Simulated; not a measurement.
A constructed model of the (110) surface of bcc Ta, a layer of Nb in place of the second plane (bottom of the slab: a bare face, its two planes held)

These are PBE (plane waves to 420 eV, PAW) values and carry that method's errors.

Model: 6-atom slab, 11.7 Å thick at the start, 14x14x1 mesh, Fermi-Dirac 0.1 eV, dipole correction, 2 atoms held, the rest relaxed; symmetry of the start imposed; no spin, no spin-orbit, no U. It is one candidate, not shown to be the stable structure of the face.

```yaml
work_function_of_the_top_face: 4.70 eV
energy_released_by_relaxation: 0.013 eV
cost: very roughly 4 core-minutes
```
